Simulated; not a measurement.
Band structure of ZrPbO₃ (P1, 5 atoms in the cell).

```yaml
crystal:
  lattice:
    - [4.20893, 0.00000, 0.00000]
    - [0.00000, 4.20893, 0.00000]
    - [0.00000, 0.00000, 4.20893]
  atoms:
    - { symbol: Zr, position: [0.99572, 0.01140, 0.00408] }
    - { symbol: Pb, position: [0.51294, 0.49542, 0.50131] }
    - { symbol: O, position: [0.50108, 0.00048, 0.00375] }
    - { symbol: O, position: [0.99836, 0.49750, 0.99618] }
    - { symbol: O, position: [0.99191, 0.99520, 0.49468] }
```

Method of the run: PBEsol, PAW files made with PBE (plane waves).

Settings: kpoints.mp_grid.grid = 5 5 5; hamiltonian.xc = pbesol; hamiltonian.pseudopotentials = {kind: paw} (an earlier, softer set of the program's PAW files); scf.occupations.method = fermi_dirac; scf.occupations.width = 0.05 eV; kpoints.band_path.npoints = 8.

The starting cell comes from a database of computed structures (which also holds hypothetical and non-ambient phases and stackings), without a prior relaxation at this level. Its atoms were displaced at random from the sites of space group no. 221. Spin-orbit coupling is off.

**Question.** Predict the gap along the standard path and the places of the band edges.

**Answer.** The gap along the path is 2.23 eV, from M to X; the smallest direct gap on it is 2.36 eV.

Levels in eV from the top of the valence band on the path, bands 19 to 26:
```
point     19     20     21     22    23    24    25    26
-----  -----  -----  -----  -----  ----  ----  ----  ----
Γ      -0.95  -0.50  -0.47  -0.46  3.58  3.62  3.65  6.10
X      -1.20  -0.48  -0.47  -0.13  2.23  3.64  4.87  4.88
M      -1.95  -1.65  -0.85   0.00  4.14  4.21  4.22  5.68
R      -3.51  -0.03  -0.02  -0.01  5.40  5.40  5.41  6.88
```

Keys are those of the program.
